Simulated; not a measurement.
Consider Ag in the fcc (Cu type) structure (space group Fm-3m, No. 225; a = 4.148 Å; relaxed with 0.1 eV smearing). Axes: x, y, z lie along the cube axes.

Level of theory: PBE (plane waves to 420 eV, PAW, without spin-orbit coupling).

A first run, uniaxial strain ε_zz = −1.80 %, gives secant values C11 ≈ 120 GPa and C12 ≈ 88 GPa from its stress. A second run applies biaxial strain +1.25 %, plane normal [001], relaxed out of plane.

**Question.** What does linear elasticity predict for −ε⊥/ε∥ in the second run, and what does the run give?

**Answer.** Linear elasticity: 2 C12/C11 = 1.47. The run gives 1.49; any difference comes from nonlinear terms at these strains and numerical noise.

Whether these cells are dynamically stable was not tested.

The program is a code for electronic structure.
